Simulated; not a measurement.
Data:

```
CELL_PARAMETERS angstrom
     -1.99920     1.99920     4.00603
      1.99920    -1.99920     4.00603
      1.99920     1.99920    -4.00603
ATOMIC_POSITIONS crystal
  As 0.75000 0.25000 0.50000
  As 0.25000 0.75000 0.50000
  As 0.50000 0.50000 0.00000
```

Computed with PBEsol, rigid bands (plane waves, PAW, scalar-relativistic). Geometry: cell and atoms relaxed with PBEsol.

### Question
Predict the product ρ₀λ of resistivity and mean free path that follows from the Fermi surface's area.

### Answer
10.5 (x), 10.5 (y), 6.7 (z) ×10⁻¹⁶ Ω·m².

### Question
And the Drude plasma energy and the root-mean-square Fermi velocity at 300 K?

### Answer
7.6 (x), 7.6 (y), 8.2 (z) eV; 9.7e5 m/s.

A metal at this level (no band gap); rigid bands, thermally averaged at 300 K, both spins. Spin-orbit coupling is left out. τ is one relaxation time for all states; the product of resistivity and mean free path takes one path for all states instead.

As (I4/mmm) is not the form stable at room temperature and pressure; it is a metastable, high-pressure, high- or low-temperature or hypothetical form.
